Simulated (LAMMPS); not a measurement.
One set-up with several potentials: a periodic row of edge dislocations in Cu (fcc), 140 Å apart on the (111) plane, under a shear stress of 50 MPa at 300 K.

The levels:
- EAM-type AlCu.adp: classical MD, pair style adp, file AlCu.adp (LAMMPS); Apostol and Mishin, Phys Rev B 83, 054116 (2011)
- EAM-type AlCu.eam.alloy: classical MD, pair style eam/alloy, file AlCu.eam.alloy (LAMMPS); Cai and Ye, Phys Rev B, 54, 8398-8410 (1996)
- EAM-type CuNi.eam.alloy: classical MD, pair style eam/alloy, file CuNi.eam.alloy (LAMMPS); Onat and Durukanoglu, J Phys Cond Matt, 26, 035404 (2014)
- EAM-type CuZr_mm.eam.fs: classical MD, pair style eam/fs, file CuZr_mm.eam.fs (LAMMPS)
- EAM-type Cu_mishin1.eam.alloy: classical MD, pair style eam/alloy, file Cu_mishin1.eam.alloy (LAMMPS); Mishin, Phys Rev B, 63, 224106 (2001)
- EAM-type Cu_zhou.eam.alloy: classical MD, pair style eam/alloy, file Cu_zhou.eam.alloy (LAMMPS); Zhou et al, Acta Mater, 49, 4005 (2001)
- EAM-type smf7: classical MD, pair style eam, the elements' _smf7.eam files (smf7) (LAMMPS); Foiles, Phys Rev B 32, 7685 (1985)
- EAM-type universal-3 set of Foiles, Baskes and Daw: classical MD, pair style eam, the elements' _u3.eam files (universal-3 set of Foiles, Baskes and Daw) (LAMMPS); Foiles et al, Phys Rev B, 33, 7983 (1986)

```json
[
 {"potential": "EAM-type AlCu.adp", "speed": "811 ± 10 m/s", "drag": "1.6e-5 Pa s"},
 {"potential": "EAM-type AlCu.eam.alloy", "speed": "879 ± 9 m/s", "drag": "1.5e-5 Pa s"},
 {"potential": "EAM-type CuNi.eam.alloy", "speed": "870 ± 22 m/s", "drag": "1.5e-5 Pa s"},
 {"potential": "EAM-type CuZr_mm.eam.fs", "speed": "480 ± 11 m/s", "drag": "2.7e-5 Pa s"},
 {"potential": "EAM-type Cu_mishin1.eam.alloy", "speed": "740 ± 11 m/s", "drag": "1.7e-5 Pa s"},
 {"potential": "EAM-type Cu_zhou.eam.alloy", "speed": "780 ± 11 m/s", "drag": "1.6e-5 Pa s"},
 {"potential": "EAM-type smf7", "speed": "650 ± 15 m/s", "drag": "2.0e-5 Pa s"},
 {"potential": "EAM-type universal-3 set of Foiles, Baskes and Daw", "speed": "900 ± 12 m/s", "drag": "1.4e-5 Pa s"}
]
```

Caution: at speeds of many hundreds of m/s drag can grow with speed, so τ b / v, the drag given here, need not be the low-speed coefficient, least of all in the fastest rows.

Each row is one run of 100 ps, and the ± values understate its scatter: between stretches of 20 ps the speed can change by far more. Small differences between potentials are therefore not resolved. The model's systematic error is not in the ± values either.
